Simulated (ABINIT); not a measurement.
ABINIT run on VCu3S4 (P-43m, 8 atoms in the cell): self-consistent single point.

Method: PBEsol, PAW (JTH v2.0 PBE PAW, files made for PBE) (plane waves; ABINIT 10.0.3).

```
CELL_PARAMETERS angstrom
      5.36988     0.00000     0.00000
      0.00000     5.36988     0.00000
      0.00000     0.00000     5.36988
ATOMIC_POSITIONS crystal
  V  0.00000 0.00000 0.00000
  Cu 0.00000 0.50000 0.00000
  Cu 0.50000 0.00000 0.00000
  Cu 0.00000 0.00000 0.50000
  S  0.76292 0.23708 0.76292
  S  0.23708 0.23708 0.23708
  S  0.23708 0.76292 0.76292
  S  0.76292 0.76292 0.23708
```

Reference input (self-consistent single point, DFT, PBEsol, plane waves, PAW (JTH v2.0 PBE PAW, files made for PBE)): pseudos = [V.GGA_PBE-JTH.xml, Cu.GGA_PBE-JTH.xml, S.GGA_PBE-JTH.xml]; ecut = 816 eV; pawecutdg = 1633 eV; pawxcdev = 0; ixc = -116133; occopt = 3; tsmear = 0.05 eV; ngkpt = 5 5 5; nshiftk = 1; shiftk = 0 0 0; potentials = JTH v2.0 PBE PAW; nband = 59. This run's input differs from it in these lines:

```diff
@@ -29,3 +29,3 @@
 kptopt 1
-ngkpt 5 5 5
+ngkpt 3 3 3
 nshiftk 1
```

Log, with long lists cut:

```
--- !BeginCycle
solver: {iscf: 17, nstep: 60, nline: 4, wfoptalg: 10, }
tolerances: {toldfe: 1.00E-09, }
...

     iter   Etot(hartree)      deltaE(h)  residm     nres2
 ETOT  1  -701.77285833257    -7.018E+02 5.841E+00 4.163E+02
 ETOT  2  -710.21718078547    -8.444E+00 2.290E-01 9.259E+02
 ETOT  3  -707.49643058989     2.721E+00 3.013E-01 2.518E+02
 ETOT  4  -707.28507449140     2.114E-01 2.252E-02 1.574E+02
 ETOT  5  -706.98547916044     2.996E-01 1.632E-02 2.013E+01
   [... 14 lines left out ...]
 ETOT 20  -706.96693473360     1.868E-09 1.413E-04 1.656E-07
 ETOT 21  -706.96693473461    -1.014E-09 7.543E-05 1.089E-07
 ETOT 22  -706.96693473438     2.301E-10 7.948E-05 4.825E-08
 ETOT 23  -706.96693473454    -1.526E-10 4.207E-05 5.469E-09
 At SCF step   23, etot is converged :
  for the second time, diff in etot=  1.526E-10 < toldfe=  1.000E-09

 Cartesian components of stress tensor (hartree/bohr^3)
  sigma(1 1)=  5.09948870E-05  sigma(3 2)=  0.00000000E+00
  sigma(2 2)=  5.09948870E-05  sigma(3 1)=  0.00000000E+00
  sigma(3 3)=  5.09948870E-05  sigma(2 1)=  0.00000000E+00

 ----iterations are completed or convergence reached----

 reduced coordinates (array xred) for    8 atoms
       0.000000000000      0.000000000000      0.000000000000
       0.000000000000      0.500000000000      0.000000000000
       0.500000000000      0.000000000000      0.000000000000
       0.000000000000      0.000000000000      0.500000000000
       0.762920000004      0.237079999996      0.762920000004
       0.237079999996      0.237079999996      0.237079999996
   [... lines left out ...]
 Fermi (or HOMO) energy (eV) =   4.63489   Average Vxc (eV)=  -9.63626
   [... lines left out ...]
'-kT*entropy'       : -2.13785052199121E-08
total_energy        : -7.06966943893464E+02
total_energy_eV     : -1.92375488866161E+04
...

-Cartesian components of stress tensor (GPa)         [Pressure= -1.5003E+00 GPa]
- sigma(1 1)=  1.50032112E+00  sigma(3 2)=  0.00000000E+00
- sigma(2 2)=  1.50032112E+00  sigma(3 1)=  0.00000000E+00
- sigma(3 3)=  1.50032112E+00  sigma(2 1)=  0.00000000E+00

 Calculation completed.
```

The run converged in 23 iterations. Against the reference run the free energy is nearly the same (within 1 meV/atom), the pressure hardly changes (-1.49 to -1.50 GPa), the largest force moves little (0.017 to 0.020 eV/Å) and the gap on the mesh goes from 1.206 to 1.489 eV.

The starting cell comes from a database of computed structures (which also holds hypothetical and non-ambient phases and stackings), without a prior relaxation at this level. The potentials were made for another functional than the one used. Another mesh or the band path of this cell gives a smaller gap, so this value is not converged in the mesh.

Cost on one core of a shared machine: roughly 5 min.
